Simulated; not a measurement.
Starting geometry of a relaxation of a model of amorphous Si32La4O74 on silicon (110), as a machine-learned potential (CHGNet) left it. It is a model cell: composition and starting density were chosen by hand.

```
La2O37Si52
1.0
   10.94000     0.00000     0.00000
    0.00000    11.60362     0.00000
    0.00000     0.00000    24.46870
Si La O
104 4 74
Direct
  0.27599   0.00539   0.02021
  0.14261   0.15977   0.01916
  0.26628   0.32326   0.01548
  0.13664   0.47359   0.99439
  0.28813   0.70802   0.99883
  0.14506   0.84721   0.01658
  0.78032   0.01210   0.02060
  0.69465   0.24630   0.04838
  0.83219   0.43862   0.00367
  0.58810   0.49224   0.00625
  0.77058   0.71504   0.01705
  0.63536   0.86684   0.01838
  0.39696   0.01712   0.09668
  0.01177   0.17154   0.09467
  0.38319   0.34342   0.09446
  0.01261   0.49825   0.08201
  0.38609   0.68205   0.08453
  0.01498   0.83766   0.09224
  0.89283   0.00500   0.09934
  0.52001   0.18889   0.09833
  0.87514   0.32666   0.09276
  0.50055   0.51224   0.08955
  0.89307   0.67114   0.09068
  0.51060   0.84637   0.09497
  0.25881   0.00945   0.17063
  0.13368   0.17557   0.17277
  0.25683   0.34219   0.17220
  0.13129   0.50613   0.16455
  0.25854   0.67302   0.16376
  0.13643   0.84054   0.17059
  0.75824   0.00789   0.17414
  0.63555   0.17669   0.17826
  0.76051   0.34237   0.17484
  0.63616   0.50783   0.16744
  0.76232   0.67290   0.16848
  0.63887   0.83940   0.17181
  0.38854   0.00677   0.24604
  0.00530   0.17512   0.25013
  0.38242   0.34478   0.25128
  0.00179   0.50750   0.24482
  0.38497   0.67398   0.24253
  0.00829   0.84128   0.24915
  0.88276   0.00788   0.25131
  0.50662   0.17593   0.25483
  0.87814   0.34005   0.25539
  0.50934   0.50825   0.24588
  0.88149   0.67477   0.24899
  0.51076   0.83877   0.24829
  0.27043   0.00794   0.32396
  0.14891   0.17553   0.32102
  0.24966   0.35213   0.32766
  0.12160   0.51593   0.32308
  0.25480   0.67753   0.31822
  0.13849   0.84416   0.32560
  0.75661   0.00789   0.32919
  0.60993   0.15532   0.33853
  0.74701   0.33442   0.33662
  0.62919   0.50545   0.32594
  0.75243   0.67477   0.32852
  0.63317   0.84087   0.32811
  0.43436   0.03984   0.38523
  0.06342   0.14728   0.40540
  0.32949   0.38202   0.41527
  0.98930   0.53175   0.40030
  0.37008   0.69300   0.39705
  0.01533   0.83639   0.40472
  0.90938   0.00704   0.39761
  0.64047   0.04048   0.47757
  0.88026   0.35739   0.41381
  0.48684   0.52042   0.39664
  0.86575   0.69413   0.40962
  0.50964   0.85423   0.40591
  0.83273   0.90214   0.59316
  0.79825   0.64317   0.75102
  0.85032   0.01238   0.48715
  0.01287   0.16850   0.63052
  0.53754   0.75364   0.76493
  0.76134   0.15506   0.62488
  0.32496   0.13057   0.45571
  0.33771   0.32723   0.74480
  0.17442   0.03153   0.83130
  0.15460   0.56664   0.45590
  0.70746   0.28298   0.51375
  0.00837   0.57266   0.56864
  0.94658   0.35702   0.91627
  0.44052   0.54147   0.71109
  0.75720   0.68014   0.53328
  0.52703   0.24226   0.82365
  0.18654   0.85543   0.74463
  0.26514   0.01129   0.64342
  0.38863   0.94840   0.53361
  0.08409   0.40572   0.60551
  0.46963   0.21309   0.64577
  0.65906   0.44252   0.78052
  0.97089   0.21438   0.81133
  0.44193   0.88642   0.93407
  0.56312   0.50545   0.51927
  0.37583   0.43590   0.59636
  0.06604   0.28685   0.70321
  0.93082   0.86238   0.93785
  0.45207   0.98669   0.81251
  0.00663   0.11866   0.94931
  0.98309   0.74362   0.66693
  0.43204   0.38530   0.91469
  0.87745   0.92762   0.78914
  0.32693   0.64916   0.85508
  0.13507   0.82493   0.52712
  0.71349   0.64778   0.88294
  0.54144   0.10025   0.81918
  0.72139   0.14348   0.00445
  0.08120   0.77933   0.71287
  0.84745   0.70040   0.80710
  0.25773   0.77386   0.78633
  0.99558   0.26749   0.42392
  0.56730   0.48582   0.73164
  0.62806   0.61713   0.54795
  0.42320   0.51916   0.64619
  0.75181   0.01080   0.61262
  0.67390   0.72434   0.73870
  0.58354   0.86128   0.95119
  0.09970   0.61481   0.51722
  0.77540   0.22113   0.56544
  0.05890   0.41553   0.67268
  0.22950   0.44619   0.45936
  0.63797   0.30212   0.78744
  0.42867   0.30391   0.59803
  0.22897   0.43111   0.59523
  0.35720   0.30814   0.95930
  0.09975   0.94917   0.78022
  0.83212   0.44396   0.93286
  0.42253   0.49883   0.54078
  0.88258   0.98876   0.96722
  0.38954   0.27599   0.80174
  0.31262   0.03127   0.79962
  0.61247   0.17872   0.64304
  0.44091   0.28346   0.70164
  0.29082   0.92771   0.59003
  0.79965   0.34240   0.47065
  0.78107   0.71213   0.47011
  0.63024   0.38883   0.54079
  0.26093   0.92674   0.69702
  0.52794   0.70585   0.82735
  0.91978   0.86336   0.64510
  0.13300   0.07109   0.63089
  0.38090   0.09912   0.64687
  0.07004   0.42313   0.93622
  0.88245   0.66312   0.69635
  0.44215   0.67999   0.72497
  0.21868   0.58989   0.97279
  0.50862   0.89492   0.76634
  0.07364   0.85007   0.95332
  0.64021   0.49914   0.83988
  0.89849   0.87884   0.87423
  0.92050   0.93530   0.53983
  0.37452   0.99098   0.96512
  0.33204   0.47104   0.74446
  0.20423   0.27772   0.73040
  0.75120   0.79086   0.57603
  0.35353   0.46461   0.87354
  0.37095   0.75839   0.94197
  0.87157   0.11150   0.81408
  0.91880   0.23455   0.94779
  0.69699   0.59309   0.99179
  0.44406   0.91225   0.86874
  0.85470   0.74746   0.95934
  0.52735   0.29158   0.88602
  0.36885   0.26508   0.44926
  0.78612   0.50260   0.75662
  0.25293   0.67244   0.44460
  0.62164   0.18412   0.48520
  0.67667   0.36886   0.00484
  0.51046   0.48484   0.95041
  0.05165   0.27406   0.58312
  0.04795   0.68084   0.61434
  0.94902   0.32649   0.85179
  0.30621   0.87392   0.49019
  0.10952   0.15930   0.82219
  0.36383   0.08788   0.51710
  0.17510   0.11707   0.45082
  0.57233   0.51900   0.45415
  0.86515   0.59318   0.55581
  0.96719   0.28103   0.75225
```

These are PBE, scalar-relativistic without spin-orbit coupling (plane waves to 420 eV, PAW) values and carry that method's errors. Sampling: the zone centre alone; Fermi-Dirac width 0.05 eV; no spin polarisation. The cell may change along c alone.

Neighbours within Si-Si 2.60 Å, Si-La 3.20 Å, Si-O 2.02 Å, La-La 3.96 Å, La-O 3.00 Å, O-O 1.58 Å count as bonded. Two cations that share two anions don't count as bonded, nor two that share one unless they lie closer than Si-Si 2.38 Å, Si-La 3.11 Å, La-La 3.85 Å.

**Question.** What does the relaxation do?

**Answer.** The energy falls by 26 meV/atom in 29 steps, and the largest force component goes from 1.71 to 0.028 eV/Å. The run converged. The volume changes by +2.5 %, to 3185.1 Å³ (the energy change holds a step of up to some meV/atom where a fresh plane-wave basis is taken at the new cell). Stress components of up to 1.1 GPa stay. Mean coordination at one set of cut-offs (metal atoms count anions alone where O, N, F or Cl are present; crystal and film together): Si 3.88 to 3.93, La 5.00 to 5.25, O 2.18 to 2.19. A later run seeded with moments lost them.

**Question.** Which 12 atoms move most, and how (Å, apart from the cell's own change and a common shift)?

**Answer.** 
```json
[
 {"atom": "O140", "dx": "-0.43", "dy": "-0.47", "dz": "-0.80"},
 {"atom": "O116", "dx": "0.51", "dy": "-0.65", "dz": "-0.15"},
 {"atom": "La105", "dx": "0.50", "dy": "-0.03", "dz": "0.45"},
 {"atom": "Si68", "dx": "-0.18", "dy": "-0.62", "dz": "0.14"},
 {"atom": "O170", "dx": "0.03", "dy": "-0.57", "dz": "-0.31"},
 {"atom": "O126", "dx": "0.55", "dy": "0.10", "dz": "0.27"},
 {"atom": "O129", "dx": "0.16", "dy": "0.33", "dz": "-0.48"},
 {"atom": "O153", "dx": "-0.36", "dy": "-0.34", "dz": "0.30"},
 {"atom": "Si83", "dx": "-0.17", "dy": "-0.41", "dz": "-0.32"},
 {"atom": "La107", "dx": "0.27", "dy": "0.10", "dz": "-0.40"},
 {"atom": "O163", "dx": "-0.42", "dy": "0.23", "dz": "-0.05"},
 {"atom": "O181", "dx": "0.42", "dy": "-0.15", "dz": "-0.18"}
]
```
